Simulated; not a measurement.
Start of a relaxation of a one-dimensional BeS body, 2 atoms a period:

```yaml
crystal:
  lattice:
    - [11.00000, 0.00000, 0.00000]
    - [0.00000, 11.00000, 0.00000]
    - [0.00000, 0.00000, 4.12200]
  atoms:
    - { symbol: Be, position: [0.50000, 0.50000, 0.00000] }
    - { symbol: S, position: [0.50000, 0.50000, 0.50000] }
```

The numbers are results of PBE (plane waves to 420 eV, PAW), not measurements. Mesh 1×1×74. No spin polarisation. Periodic along z alone, with about 11 Å of vacuum beside it. A hypothetical model. Fermi–Dirac width 0.02 eV. The period is free; the symmetry of the start is kept, so the chain can't buckle, and the result needn't be stable against buckling.

What does it relax into, and how much energy is released?

The free energy falls by 0.619 eV a period.

```yaml
crystal:
  lattice:
    - [11.00000, 0.00000, 0.00000]
    - [0.00000, 11.00000, 0.00000]
    - [0.00000, 0.00000, 3.70106]
  atoms:
    - { symbol: Be, position: [0.50000, 0.50000, 0.00000] }
    - { symbol: S, position: [0.50000, 0.50000, 0.50000] }
```
